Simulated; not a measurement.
Consider NbAs2 (space group C2/m, No. 12; a = 9.3338 Å, b = 3.3614 Å, c = 7.7729 Å, α = 90.00°, β = 119.38°, γ = 90.00°).

The values are results of PBEsol (PAW; 420 eV plane waves; no spin-orbit coupling), not measurements.

Base values:

- Volume per atom = 17.71 Å³
- Band gap = zero

It is then changed as follows: full substitution Nb → Y, then cell and atoms are relaxed.

Tabulated Pauling electronegativity and covalent radius: Nb 1.60, 1.64 Å; Y 1.22, 1.90 Å.

Task: How does this affect the volume per atom and band gap?

Result: The volume per atom grows by 5.045 Å³ to 22.75 Å³; the band gap remains zero.

Whether these cells are dynamically stable was not tested. As relaxed here, YAs2 is a hypothetical phase, not in the database extracts checked. It keeps the space group C2/m but not the NbAs2 structure: the monoclinic angle falls to nearly a right angle and the As–As bonds rearrange, so the volume change reflects a new structure as well as the larger Y atom. The final runs are not spin-polarised. The zero gap of NbAs2 agrees with its being a known semimetal, in which filled and empty bands overlap.
